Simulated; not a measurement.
Starting geometry of a relaxation of a model of amorphous hafnia (Hf18O35), as a machine-learned potential (CHGNet) and a short ab initio anneal left it, thermal displacements included (the thermostat lags, so the frame can be far hotter than the set 300 K). It is a model cell: composition and starting density were chosen by hand, and all elements were melted together. Formal charges leave 2 electrons over.

```
Hf18O35
1.0
    8.75832     0.00000     0.00000
    0.00000     8.75832     0.00000
    0.00000     0.00000     8.75832
Hf O
18 35
Direct
  0.69069   0.60810   0.34632
  0.11775   0.22709   0.19061
  0.39006   0.84630   0.19613
  0.85327   0.02197   0.85417
  0.49324   0.47780   0.70568
  0.23113   0.77660   0.81231
  0.16257   0.89633   0.45924
  0.34547   0.50147   0.06576
  0.59546   0.87909   0.59612
  0.82525   0.29035   0.53090
  0.46469   0.15238   0.95524
  0.80118   0.42008   0.97493
  0.89833   0.61844   0.68962
  0.45798   0.19704   0.38998
  0.16310   0.24081   0.73735
  0.75270   0.03254   0.23636
  0.99329   0.73866   0.13104
  0.15679   0.49749   0.43164
  0.91216   0.17510   0.71513
  0.10493   0.70164   0.62910
  0.88717   0.55155   0.46331
  0.55518   0.07701   0.19178
  0.49441   0.62836   0.17768
  0.56217   0.41842   0.98215
  0.80354   0.59028   0.15210
  0.81213   0.83318   0.69378
  0.62492   0.36927   0.44937
  0.19901   0.22652   0.38854
  0.91340   0.20988   0.33064
  0.97841   0.84266   0.32328
  0.05215   0.88274   0.95479
  0.37499   0.32550   0.21616
  0.40483   0.27626   0.72752
  0.29760   0.53986   0.82651
  0.35866   0.47362   0.53824
  0.63504   0.05393   0.79051
  0.88387   0.20486   0.01371
  0.72157   0.43223   0.76564
  0.95504   0.58206   0.90280
  0.62804   0.82286   0.35331
  0.22204   0.70249   0.33594
  0.03119   0.39461   0.62946
  0.38002   0.96701   0.45677
  0.42121   0.81030   0.70684
  0.09434   0.46336   0.21281
  0.41216   0.93444   0.98373
  0.80189   0.89345   0.07214
  0.22538   0.24368   0.96206
  0.19680   0.99161   0.20869
  0.61056   0.64555   0.56747
  0.22087   0.72163   0.06837
  0.69228   0.07936   0.46575
  0.16358   0.02463   0.66841
```

Method: PBE, scalar-relativistic without spin-orbit coupling (plane waves to 420 eV, PAW). Sampling: one k-point at (1/4, 1/4, 1/4); Fermi-Dirac width 0.02 eV; no spin polarisation. The cell may change its volume and shape.

Bonds are counted up to Hf-Hf 3.34 Å, Hf-O 2.66 Å, O-O 1.58 Å. Two cations that share two anions don't count as bonded, nor two that share one unless they lie closer than Hf-Hf 3.25 Å.

Task: What does the relaxation do?

Result: The energy falls by 226 meV/atom in 17 steps, and the largest force component goes from 5.38 to 0.012 eV/Å. The run converged. The volume changes by -4.3 %, to 642.9 Å³ (the energy change holds a step of up to some meV/atom where a fresh plane-wave basis is taken at the new cell). Stress components of up to 0.0 GPa stay. Mean coordination at one set of cut-offs (metal atoms count anions alone where O, N, F or Cl are present): Hf 6.28 to 6.61, O 3.23 to 3.40. A later run seeded with moments lost them.

Task: Which 12 atoms move most, and how (Å, apart from the cell's own change and a common shift)?

Result: 
| atom | dx | dy | dz |
|---|---|---|---|
| O28 | -0.08 | -0.30 | 0.61 |
| O37 | 0.61 | 0.23 | -0.12 |
| O53 | 0.42 | -0.24 | 0.24 |
| O44 | 0.12 | -0.50 | 0.04 |
| O41 | 0.18 | 0.33 | 0.28 |
| O19 | 0.30 | -0.24 | -0.25 |
| Hf14 | -0.15 | 0.19 | 0.36 |
| Hf18 | -0.09 | 0.40 | 0.14 |
| O38 | 0.18 | -0.15 | -0.30 |
| O27 | 0.03 | 0.02 | -0.37 |
| O33 | 0.15 | -0.15 | -0.29 |
| Hf7 | -0.11 | 0.34 | 0.04 |
